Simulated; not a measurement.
```xyz
16
Lattice="4.9154 0.0000 4.9154 0.0029 4.9133 4.9125 0.0007 -4.9155 4.9147" Properties=species:S:1:pos:R:3 pbc="T T T"
Pt     4.1945    -1.7223     6.6368
Pt     4.1610    -1.7173    11.5400
Pt     3.1965    -3.1960     9.0921
Pt     3.1945     1.7213     9.0943
Pt     1.7180    -0.7480     8.1270
Pt     1.7227    -0.7364     3.1789
Pt     0.7370    -4.1942     5.6498
Pt     0.7485     0.7554     5.6552
Ga     0.7733     1.6904     3.2293
Ga     0.7845     1.6892     8.1391
Ga     1.6828    -1.6820     5.6896
Al     1.6940     3.2225     5.6788
Ga     3.2274     0.7677    11.5051
Ga     3.2255     0.7726     6.6006
Ga     4.1435    -0.7728     9.0633
Ga     4.1486     4.1323     9.0620
```

The numbers are results of r2SCAN (plane waves to 500 eV, PAW), not measurements. Spin–orbit coupling is left out. Its k-point mesh 7×6×6, Fermi–Dirac width 0.05 eV.

Q: Give the composition and order of this alloy cell, and its volume and bond lengths.

A: A 16-atom cell of Pt(Al,Ga) started in the FeSi (B20) type structure, site fractions Al 0.125, Ga 0.875, short-range order -0.14 among the nearest mixed sites of the first mixed sublattice (0 is random, a negative value favours unlike neighbours), space group R3 at the end, an ordered arrangement that its symmetry holds.
The volume per atom is 14.83 Å³ and the Ga–Pt bonds (within 1.22 times the sum of covalent radii) is 2.633 Å on average, from 2.593 to 2.685 (49). The Al–Pt bonds (within 1.22 times the sum of covalent radii) is 2.616 Å on average, from 2.594 to 2.642 (7).
